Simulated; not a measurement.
Base system: Cu₃N (space group Pm-3m, No. 221; a = 3.765 Å).

Levels (PAW): PBEsol (420 eV, scalar-relativistic without spin-orbit coupling); r2SCAN (500 eV, no spin-orbit coupling); HSE06 (420 eV, spin-orbit coupling left out).

One geometry, relaxed with PBEsol, under each level:

Notes on the quantities. hole mass: degenerate bands, along [100].

| level | band gap | hole mass | pressure |
|---|---|---|---|
| PBEsol | zero | – | 0.0 GPa |
| r2SCAN | 0.17 eV | 0.12, 0.12, 1.9 mₑ (at R) | 2.4 GPa |
| HSE06 | … | – | – |

Q: Give the withheld HSE06 results.

A: 
- HSE06, band gap: 0.79 eV

Single points use the geometry relaxed with PBEsol. Their cutoffs differ, which shifts pressures a little. The hybrid gap comes from the SCF mesh plus the semilocal run's edge points and a few special points and is an upper bound. Effective masses come from finite differences of ±0.01 Å⁻¹. Whether these cells are dynamically stable was not tested. All final runs are without spin polarisation. Gaps under 0.05 eV, about the width of the smearing, are given as zero. The zero or small gap of Cu3N can change with the level of theory.
